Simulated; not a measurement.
**Response to strain and stress in BaH2**

Base system: BaH₂ (space group P-3m1, No. 164).

```yaml
crystal:
  lattice:
    - [4.08880, 0.00000, 0.00000]
    - [-2.04440, 3.54101, 0.00000]
    - [0.00000, 0.00000, 3.50160]
  atoms:
    - { symbol: Ba, position: [0.00000, 0.00000, 0.00000] }
    - { symbol: H, position: [0.33333, 0.66667, 0.35255] }
    - { symbol: H, position: [0.66667, 0.33333, 0.64745] }
```

Cartesian axes are those of the cell as printed.

Atoms relax in every strained cell; under biaxial strain the out-of-plane vector relaxes, under stress the whole cell.

Calculations: r2SCAN+rVV10 (PAW; 500 eV plane waves; no spin-orbit coupling).

Candidates:
(a) strain tensor (xx, yy, zz, yz, xz, xy) = (−0.86, −1.02, −0.05, +0.33, −0.26, −0.49) %
(b) biaxial strain −1.78 %, plane normal [001]
(c) biaxial strain +0.61 %, plane normal [001]
(d) biaxial strain +2.96 %, plane normal [001]

Before the change:

| Property | Value |
|---|---|
| Band gap | 1.15 eV |

Task: Order them by band gap, lowest first.

Result: (b) biaxial strain −1.78 %, plane normal [001] (0.98 eV), (a) strain tensor (xx, yy, zz, yz, xz, xy) = (−0.86, −1.02, −0.05, +0.33, −0.26, −0.49) % (1.09 eV), (c) biaxial strain +0.61 %, plane normal [001] (1.20 eV), (d) biaxial strain +2.96 %, plane normal [001] (1.39 eV)

Relaxations keep the symmetry of their start, so a distortion to a lower symmetry or another phase is not found. The base is a generated model structure; BaH2 need not exist in this form.
